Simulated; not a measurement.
Consider the formation energy of In2O3 (bixbyite, Ia-3) from the elements. Reaction: 2 In (I4/mmm) + 3/2 O2 (gas) → In2O3 (bixbyite). A negative value means that the right-hand side lies lower. The value is per atom of the solid.

In2O3 (bixbyite, Ia-3), 40 atoms in the cell, k-point mesh 5×5×5 on the run's own vectors.
In2O3 is modelled in the cubic space group Ia-3 (No. 206), the bixbyite structure, Pearson symbol cI80. Lattice parameters: a = b = c = 10.2851 Å, α = β = γ = 90.00°. In1 on 24d is coordinated by 6 O at 2.164–2.256 Å. In2 on 8b has 6 O at 2.211 Å (octahedral). O on 48e is coordinated by 4 In at 2.164–2.256 Å. (Neighbours: up to the widest gap in distance over summed covalent radii, below 1.35, at either atom; cation-cation and far metal-metal contacts left out.)
(The calculation used a cell of 40 atoms; values per cell refer to that cell.)

In (I4/mmm), 1 atom in the cell, k-point mesh 24×24×24 on the run's own vectors. Conventional cell: a = b = 3.3035 Å, c = 5.0386 Å, α = β = γ = 90.00°.

An isolated O2 molecule (triplet) in a box of 11 × 11 × 13 Å.

Plane-wave PAW calculations with the program, its PAW set soft_1, cutoff 420 eV, 500 eV for r2SCAN. The structures are at rest with PBE; other levels are single points on them, but for the rows marked own geometry. HSE06 runs on coarser k-point meshes, mended by the PBE difference between the two meshes. Some cells are metallic or hold partly filled levels, where a hybrid on a coarse mesh is less sure. Neutral cells; Fermi-Dirac smearing of at most 0.10 eV in the solids, energies taken to zero width. The lattices are those relaxed with PBE, so at other levels the solids can be strained, which adds to the spread. Larger cells are relaxed from a start prepared with the learned potential CHGNet, on a coarser mesh till forces fall under 0.03 eV/Å, which some starts already meet. A dispersion term (D3(BJ), or D4 for r2SCAN) was computed beside these levels and is taken off wherever the name lacks it. Space groups of crystals are read within 0.01 Å. No zero-point or thermal terms. The structures are the rest points that the relaxations reached, not proven lowest. The runs are scalar-relativistic, without spin-orbit coupling.

What is the computed value (r2SCAN)?

-1.84 eV/atom, for 2 In (I4/mmm) + 3/2 O2 (gas) → In2O3 (bixbyite).

How does the value move with the functional?


```csv
Level,value (eV/atom),less r2SCAN
PBE+D3(BJ),-1.63,0.21
r2SCAN+D4,-1.89,-0.05
HSE06+D3(BJ),-1.70,0.14
r2SCAN (own geometry),-1.84,0.00
```

The levels shown span 0.26 eV/atom, from r2SCAN+D4 (-1.89) to PBE+D3(BJ) (-1.63).
